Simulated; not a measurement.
Given:

```
CSi
1.0
    0.00000     2.17840     2.17840
    2.17840     0.00000     2.17840
    2.17840     2.17840     0.00000
Si C
1 1
Direct
  0.25000   0.25000   0.25000
  0.00000   0.00000   0.00000
```

Method: PBEsol with spin-orbit coupling, rigid bands (plane waves, PAW). How the cell was made: cell and atoms relaxed with PBEsol.

Predict the hole conductivity mass (n e² τ/σ) at 300 K, by direction if it differs.

0.70 mₑ.

Predict the electron conductivity mass (n e² τ/σ) at 300 K, by direction if it differs.

0.30 mₑ.

And the band gap?

1.24 eV at this level; semilocal functionals usually fall short of the measured gap.

Rigid bands, one relaxation time for all states, no polarons.
